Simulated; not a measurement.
Where the default PAW files enter, the runs use the earlier of the program's two default sets.

# Evanescent states of BN (P6_3/mmc, 4 atoms a cell, 9.0 Å³ an atom) along the normal of (110)

These are r2SCAN (plane waves, PAW) values and carry that method's errors.

The crystal is layered, with boron above boron and nitrogen above the ring centres, unlike ordinary h-BN, where boron sits above nitrogen. The current runs within the layers.

No gap correction and no spin-orbit coupling.

Energies count from the valence-band top; κ is the least over a 8×6 mesh across the current.

```
E (eV)  κ (1/Å)  where
------  -------  -----
0.10      0.115      Γ
0.30      0.188      Γ
0.50      0.232      Γ
0.70      0.263      Γ
0.90      0.286      Γ
1.10          ?      Γ
1.30          ?      Γ
1.50          ?      Γ
1.70          ?      Γ
1.90          ?      Γ
2.10          ?      Γ
2.30          ?      Γ
2.50          ?      Γ
2.70          ?      Γ
2.90          ?      Γ
3.10          ?      Γ
3.30      0.278      Γ
3.50      0.255      Γ
3.70      0.225      Γ
3.90      0.182      Γ
4.10      0.110      Γ
```

What belongs in the gaps?


- 1.10, κ (1/Å): 0.303
- 1.30, κ (1/Å): 0.315
- 1.50, κ (1/Å): 0.324
- 1.70, κ (1/Å): 0.330
- 1.90, κ (1/Å): 0.333
- 2.10, κ (1/Å): 0.333
- 2.30, κ (1/Å): 0.331
- 2.50, κ (1/Å): 0.327
- 2.70, κ (1/Å): 0.319
- 2.90, κ (1/Å): 0.309
- 3.10, κ (1/Å): 0.295
